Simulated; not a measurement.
GaN under load (space group P6_3mc), the program with PBEsol with spin-orbit coupling, rigid bands. Condition of this run: hydrostatic pressure 10 GPa (the target of the relaxation). Band gap 2.19 eV, N_c = 2.18e18 cm⁻³ and N_v = 8.69e19 cm⁻³ at 300 K, conductivity masses along z (a = (3.13, 0.00, 0.00) Å; b = (-1.57, 2.71, 0.00) Å; c = (0.00, 0.00, 5.10) Å) of 0.188 mₑ (electrons) and 1.80 mₑ (holes). Take k_BT = 0.02585 eV.

Q: What thermal injection velocity √(2k_BT/πm) limits a ballistic channel along the direction named?

A: 1.24e7 cm/s for electrons and 4.01e6 cm/s for holes, a ratio of √(m_h/m_e) = 3.09, for dilute carriers.

Q: What built-in voltage has an abrupt junction with N_A = 1e16 and N_D = 1e17 cm⁻³, all dopants ionised?

A: V_bi = E_g/e − (k_BT/e) ln(N_c N_v/(N_A N_D)) = 2.19 − 0.02585 × 12.15 = 1.88 V, for the computed gap.

Q: A film of it is 8 nm thick, with its normal along the direction named. Estimate the confinement energies in an infinite well.

A: ħ²π²/(2m t²) = 0.376 eV·nm²/(m/mₑ × t²) gives 31.3 meV for electrons and 3.26 meV for holes, so the gap would widen to about 2.22 eV. Finite barriers and nonparabolic bands lower this, and with several valleys or bands the heaviest mass along the normal sets the lowest level, not this average.

Rigid bands with the computed gap; masses take one relaxation time for all states.
